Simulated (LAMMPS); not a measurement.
Segregation of Al to boundaries in Ni (fcc) at 0 K.

Computed with classical force field (static), pair style eam/alloy, file NiAlH_jea.eam.alloy, run in LAMMPS.

```tsv
boundary	strongest binding	binding sites	boundary energy
Σ11 symmetric tilt [1-10] (332)	-0.18 eV	27 %	0.920 J/m²
Σ17 symmetric tilt [001] (410)	-0.16 eV	7 %	1.16 J/m²
Σ17 symmetric tilt [1-10] (223)	-0.14 eV	53 %	0.870 J/m²
Σ21 symmetric tilt [111] (4-51)	-0.19 eV	27 %	0.991 J/m²
Σ27 symmetric tilt [1-10] (552)	-0.15 eV	13 %	1.14 J/m²
Σ3 symmetric tilt [1-10] (112)	-0.16 eV	13 %	0.807 J/m²
Σ37 symmetric tilt [001] (610)	-0.17 eV	20 %	1.10 J/m²
Σ39 symmetric tilt [111] (5-72)	-0.14 eV	27 %	1.12 J/m²
tilt [11-2] (5-12)	-0.15 eV	7 %	0.903 J/m²
Σ51 symmetric tilt [1-10] (772)	-0.24 eV	40 %	1.08 J/m²
Σ65 symmetric tilt [001] (810)	-0.16 eV	23 %	1.02 J/m²
tilt [11-2] (4-21)	-0.06 eV	13 %	0.794 J/m²
Σ89 symmetric tilt [001] (850)	-0.31 eV	10 %	1.10 J/m²
```
